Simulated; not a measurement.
Spinel HgCr2O4 was calculated with rVV10 (PAW).

The input as run:

Input:
```yaml
crystal:
  lattice:
    - [0.0, 4.3990629009, 4.3990629009]
    - [4.3990629009, 0.0, 4.3990629009]
    - [4.3990629009, 4.3990629009, 0.0]
  atoms:
    - { symbol: Cr, position: [0.625, 0.125, 0.625], spin: 3.0 }
    - { symbol: Cr, position: [0.125, 0.625, 0.625], spin: 3.0 }
    - { symbol: Cr, position: [0.625, 0.625, 0.125], spin: 3.0 }
    - { symbol: Cr, position: [0.625, 0.625, 0.625], spin: 3.0 }
    - { symbol: Hg, position: [0.0, 0.0, 0.0], spin: 0.0 }
    - { symbol: Hg, position: [0.25, 0.25, 0.25], spin: 0.0 }
    - { symbol: O, position: [0.3965390236, 0.8103829293, 0.3965390236], spin: 0.0 }
    - { symbol: O, position: [0.4396170707, 0.8534609764, 0.8534609764], spin: 0.0 }
    - { symbol: O, position: [0.3965390236, 0.3965390236, 0.8103829293], spin: 0.0 }
    - { symbol: O, position: [0.8534609764, 0.4396170707, 0.8534609764], spin: 0.0 }
    - { symbol: O, position: [0.3965390236, 0.3965390236, 0.3965390236], spin: 0.0 }
    - { symbol: O, position: [0.8534609764, 0.8534609764, 0.8534609764], spin: 0.0 }
    - { symbol: O, position: [0.8103829293, 0.3965390236, 0.3965390236], spin: 0.0 }
    - { symbol: O, position: [0.8534609764, 0.8534609764, 0.4396170707], spin: 0.0 }
basis:
  ecutwfc: 520
  ecutrho_ratio: 4
  xc_grid: 2
kpoints:
  mp_grid: { grid: [8, 8, 8] }
  band_path:
    path:
      - [0.0, 0.0, 0.0]
      - [0.083333, 0.0, 0.083333]
      - [0.166667, 0.0, 0.166667]
      - [0.25, 0.0, 0.25]
      - [0.333333, 0.0, 0.333333]
      - [0.416667, 0.0, 0.416667]
      - [0.5, 0.0, 0.5]
      - [0.625, 0.25, 0.625]
      - [0.375, 0.375, 0.75]
      - [0.321429, 0.321429, 0.642857]
      - [0.267857, 0.267857, 0.535714]
      - [0.214286, 0.214286, 0.428571]
      - [0.160714, 0.160714, 0.321429]
      - [0.107143, 0.107143, 0.214286]
      - [0.053571, 0.053571, 0.107143]
      - [0.1, 0.1, 0.1]
      - [0.2, 0.2, 0.2]
      - [0.3, 0.3, 0.3]
      - [0.4, 0.4, 0.4]
      - [0.5, 0.5, 0.5]
      - [0.5, 0.4375, 0.5625]
      - [0.5, 0.375, 0.625]
      - [0.5, 0.3125, 0.6875]
      - [0.5, 0.25, 0.75]
      - [0.5, 0.125, 0.625]
    npoints: 1
hamiltonian:
  xc: { exchange: rpw86, correlation: pbe }
  dispersion: rvv10
  pseudopotentials: { kind: paw }
scf:
  occupations: { method: fermi_dirac, width: 0.01 }
  convergence: { dr2_threshold: 0.0000000014 }
output:
  forces: true
  stress: true
  eigenvalues: true
  write_bands: true
magnetization:
  spin_polarized: true
```

Excerpt of the program's output:

```
Crystal: 14 atoms, lattice volume = 170.259 Å³
Basis set: ecut = 520 eV, 4621 PW (Γ), exchange–correlation on 96×96×96 points (8 copies of the dense FFT grid, shifted against one another)
Bands: 94, of which v1, the nominal top of the filled ones, is band 72 counted from 1 (71 counted from 0)
Symmetry: 48 space group operations
Space group: Fd-3m (ITA 227), of the structure as read, at distance tolerance 5.5e-5 Å
k-points: 29 of 512
Initial density: superposition of atomic densities (chi_scale 0.1, normalization cell, long waves kept (reshape's long-wave potential 0.10 eV rms))
Functional: x = rpw86, c = pbe(β = 0.06672455060314922) + rvv10(b = 6.3, C = 0.0093)
spin=Collinear: Resta preconditioning applied to the charge; magnetization (m = ρ↑ − ρ↓) channel mixes plain (no charge-response kernel on spin).
SCF 1 converged in 12 iterations: F = -45950.335878 eV  dr2 = 4.79e-11
SCF converged after 12 iterations
Magnetization: 11.9961 μB (77.9980 up, 66.0020 down)
Free energy (F): -45950.335878 eV
Internal energy: -45950.335752 eV  (E = F + TS)
E sigma→0 (E₀):  -45950.335815 eV
Fermi energy:    11.404450 eV
--- Forces (eV/Å), atoms counted from 1 ---
  atom   1  Cr     0.00000000     0.00000000     0.00000000
  atom   2  Cr     0.00000000    -0.00000000    -0.00000000
  atom   3  Cr     0.00000000     0.00000000    -0.00000000
  atom   4  Cr     0.00000000    -0.00000000     0.00000000
  atom   5  Hg     0.00000000    -0.00000000     0.00000000
  atom   6  Hg     0.00000000    -0.00000000     0.00000000
  atom   7  O      0.00015860    -0.00015860     0.00015860
  atom   8  O      0.00015860    -0.00015860    -0.00015860
  atom   9  O      0.00015860     0.00015860    -0.00015860
  atom  10  O     -0.00015860     0.00015860    -0.00015860
  atom  11  O     -0.00015860    -0.00015860    -0.00015860
  atom  12  O      0.00015860     0.00015860     0.00015860
  atom  13  O     -0.00015860     0.00015860     0.00015860
  atom  14  O     -0.00015860    -0.00015860     0.00015860
--- Stress (GPa, compression-positive) ---
        0.010770       0.000000       0.000000
       -0.000000       0.010770      -0.000000
       -0.000000       0.000000       0.010770
  P = ⅓ Tr σ = 0.0108 GPa (0.108 kbar)
```

The PAW data were made under PBE.

The run is spin-polarised with parallel starting moments, which need not be the measured order.

Note: the magnetic order was assumed, not searched for or taken from measurement. Note: the volume lies 5 % above that of the published cell. Note: functionals without U or exact exchange can leave correlated insulators metallic, so the missing gap need not be real.

It cost roughly 90 core-seconds of CPU time.
